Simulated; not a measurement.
Given:

```xyz
4
Lattice="2.5064 0.0000 0.0000 -1.2532 2.1706 0.0399 0.0000 0.1217 6.6147" Properties=species:S:1:pos:R:3 pbc="T T T"
B      0.0000     1.4775     1.6803
B      1.2532     0.8148     4.9743
N      0.0000     1.5384     4.9876
N      1.2532     0.7540     1.6670
```

No spin polarisation.

All numbers come from PBE-D3(BJ) (plane waves to 420 eV, PAW, no spin-orbit coupling). Settings: 15×15×5 k-points, 0.05 eV Fermi–Dirac smearing.

Q: Predict the band gap, smallest direct gap and stress.

A: 
* **Band gap**: 4.22 eV
* **Smallest direct gap**: 4.47 eV
* **Stress (xx, yy, zz, yz, xz, xy; compression positive)**: (-0.04, -0.17, 0.03, -0.18, 0.00, 0.00) GPa

The cells carry an imposed strain or load. No phonon test of stability was made. The cell was made from BN in the h-BN type structure (space group P6_3/mmc, No. 194; layered, stacked along the Cartesian z axis) by this change: tensor shear ε_yz = +1.84 %.

The program is an electronic-structure code.
